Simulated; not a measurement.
Input:

```xyz
2
Lattice="3.2047 0.0000 0.0000 -1.6024 2.7754 0.0000 1.6024 -0.9251 2.6166" Properties=species:S:1:pos:R:3 pbc="T T T"
B      0.0000     0.0000     0.0000
P      0.0000     1.8502     0.6542
```

Space group of this cell: F-43m, zinc blende. The cell is taken as given.

Method: r2SCAN (plane waves, PAW).

The current runs along the normal of the first two printed vectors; no spin-orbit coupling. Scaled by the factor s: both lengths across the current (ions clamped). Meshes 12×12×12 and 12×12 across the current in all rows.

```json
[
 {"s": "0.98", "mean pressure (GPa)": "8.1", "slowest mid-gap decay constant κ (1/Å)": "?"},
 {"s": "1.00", "mean pressure (GPa)": "0.5", "slowest mid-gap decay constant κ (1/Å)": "0.139"},
 {"s": "1.02", "mean pressure (GPa)": "-5.7", "slowest mid-gap decay constant κ (1/Å)": "0.151"}
]
```

Q: Take the slope of the slowest mid-gap decay constant κ against ln s from the two given rows, extrapolate to s = 0.98, and say what the run there gives.

A: Slope = (0.151 − 0.139) / ln 1.02 = 0.606 1/Å. The line gives 0.139 + (0.606) × ln 0.98 = 0.127 1/Å. The run gives 0.130 1/Å, 0.003 1/Å over the line, 26 % of the predicted step.
